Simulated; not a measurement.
**What uniaxial strain ε_xx = −2.15 % does to ZnInGaO4**

Base system: ZnInGaO4 (space group R3m, No. 160).

```
CELL_PARAMETERS angstrom
      1.67799     0.96879     8.70467
     -1.67799     0.96879     8.70467
      0.00000    -1.93758     8.70467
ATOMIC_POSITIONS crystal
  In 0.99692 0.99692 0.99692
  Ga 0.21295 0.21295 0.21295
  Zn 0.78119 0.78119 0.78119
  O  0.13648 0.13648 0.13648
  O  0.87897 0.87897 0.87897
  O  0.28877 0.28877 0.28877
  O  0.70472 0.70472 0.70472
```

Cartesian axes are those of the cell as printed.

Perturbation: the cell is compressed by 2.15 % along x with no lateral relaxation, atoms relaxed at fixed cell.

Method: PBE (PAW, no spin-orbit coupling), earlier PAW set. Γ-centred 11×11×11 mesh, Fermi–Dirac width 0.05 eV.

| quantity | base | changed | shift |
|---|---|---|---|
| space group | R3m (No. 160) | Cm (No. 8) | – |
| shortest interatomic distance | 1.938 Å | 1.915 Å | -0.023 Å |
| energy relative to the base (free energy F) | 0 meV/atom | +4.2 meV/atom | +4.2 meV/atom |
| pressure (mean of the normal stresses, compression positive) | 0.00 GPa | 3.54 GPa | +3.54 GPa |
| band gap | 1.11 eV | 1.14 eV | +0.03 eV |
| gap character | direct at Γ | direct at Γ | – |
| electron mass | 0.17 mₑ along c, 0.19 mₑ across (at Γ) | 0.18 mₑ along z, 0.19 mₑ across (at Γ) | – |
| valence-band top at Γ (three highest levels, from the VBM) | 0.00, 0.00, -0.48 eV | 0.00, -0.07, -0.56 eV | – |
| largest internal atomic displacement | – | 0.019 Å | – |
| stress (xx, yy, zz, yz, xz, xy; compression positive) | – | (5.28, 2.84, 2.49, -0.18, 0.00, 0.00) GPa | – |

Final structure:

```yaml
crystal:
  lattice:
    - [1.64191, 0.96879, 8.70467]
    - [-1.64191, 0.96879, 8.70467]
    - [0.00000, -1.93758, 8.70467]
  atoms:
    - { symbol: In, position: [0.99637, 0.99637, 0.99802] }
    - { symbol: Ga, position: [0.21340, 0.21340, 0.21195] }
    - { symbol: Zn, position: [0.78171, 0.78171, 0.77923] }
    - { symbol: O, position: [0.13391, 0.13391, 0.14196] }
    - { symbol: O, position: [0.88234, 0.88234, 0.87265] }
    - { symbol: O, position: [0.28653, 0.28653, 0.29276] }
    - { symbol: O, position: [0.70574, 0.70574, 0.70342] }
```

Cost of the whole job for the changed cell (relaxation, final SCF and bands): around 12 core-minutes (rough).

Effective masses come from finite differences of ±0.01 Å⁻¹. Whether these cells are dynamically stable was not tested. Labels are those of the standard path for the cell's own space group.
